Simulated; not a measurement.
We consider cubic perovskite SrZrO3 (cubic high-temperature phase), described by r²SCAN+rVV10 (plane waves, PAW).

Numerical settings: plane-wave cutoff 560 eV, 8×8×8 k mesh, Fermi–Dirac smearing 0.01 eV, scalar-relativistic PAW data made under PBE.

Cell (relaxed at this level):

```
SrZrO3
1.0
    4.13731     0.00000     0.00000
    0.00000     4.13731     0.00000
    0.00000     0.00000     4.13731
Sr Zr O
1 1 3
Direct
  0.50000   0.50000   0.50000
  0.00000   0.00000   0.00000
  0.00000   0.50000   0.00000
  0.50000   0.00000   0.00000
  0.00000   0.00000   0.50000
```

Predict the band gap.


- band gap: 3.91 eV (on the SCF k mesh)

Note: the relaxation could not lower the start's symmetry, so the cell can be a saddle point above a distorted one.

Spin–orbit coupling is not included.

The program is a quantum-chemistry and plane-wave code.
